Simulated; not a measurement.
The starting structures come from a database of crystals and need not be the phases stable at ambient conditions.

Data:

```xyz
4
Lattice="3.8646 0.0000 0.0000 0.0000 3.8646 0.0000 0.0000 0.0000 3.8646" Properties=species:S:1:pos:R:3 pbc="T T T"
Fe     0.0000     0.0000     0.0000
Pd     0.0000     1.9323     1.9323
Pd     1.9323     0.0000     1.9323
Pd     1.9323     1.9323     0.0000
```

The cell is taken as given; by PBEsol it stands under a pressure of -5.4 GPa.

Signs of the converged moments (0: under 0.4 μB), in the order of the atoms: + 0 0 0.

Imposed collinear ferromagnetic reference state. Couplings at constrained moments on a 10×10×10 mesh. Fermi-Dirac width 0.1 eV. Tables hold the largest couplings alone. The code flags the spin-wave stiffness as unsettled on this mesh, so distant couplings and the temperatures carry a mesh error.

Convention: E = −Σ J_ij e_i·e_j over ordered pairs i ≠ j of unit vectors, so each pair counts twice and J > 0 favours parallel moments.

**Question.** Compute, with PBEsol, the site moments and the largest exchange couplings.

**Answer.** Moments (μB, in spheres of 0.41 times each site's shortest bond): Fe1 3.30.

| site | partner | distance (Å) | neighbours | J (meV) |
|---|---|---|---|---|
| Fe1 | Fe1 | 3.86 | 6 | 7.40 |
| Fe1 | Fe1 | 5.47 | 12 | -1.62 |
| Fe1 | Fe1 | 6.69 | 8 | 1.22 |
| Fe1 | Fe1 | 7.73 | 6 | 0.57 |

**Question.** Is this order stable, and what ordering temperature do its couplings give?

**Answer.** The imposed order is stable against small rotations, though it was not shown to be the lowest; its couplings give 320 K (Tyablikov) and 410 K (mean field) for classical moments.
